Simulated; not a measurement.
The reference is ZnSe in the zinc blende structure (space group F-43m, No. 216; a = 5.733 Å).

The values are results of DFT with PBE, PAW potentials and a 420 eV plane-wave cutoff, no SOC, not measurements.

For the base:

- Valley order: Γ 1.15 eV; L along ⟨111⟩ 2.49 eV

Modification: electron doping at 1.0×10^21 cm⁻³ (0.0471 per cell), with a uniform compensating background at fixed cell and a 300 K Fermi–Dirac width.

### Question
Predict the new valley order and Fermi level from band edge.

### Answer
The valley order (the lowest conduction-band minima on the path, energy above the VBM, named in the base's zone) goes from Γ 1.15 eV; L along ⟨111⟩ 2.49 eV to Γ 1.13 eV; L along ⟨111⟩ 2.47 eV; the Fermi level relative to the doped band's edge (positive inside the band; to 0.05 eV) comes out as +1.35 eV.

Carriers are added with a uniform compensating background; total energy and stress of such cells depend on the potential's zero and are not compared. No symmetry-breaking start was tried, so stability is untested.
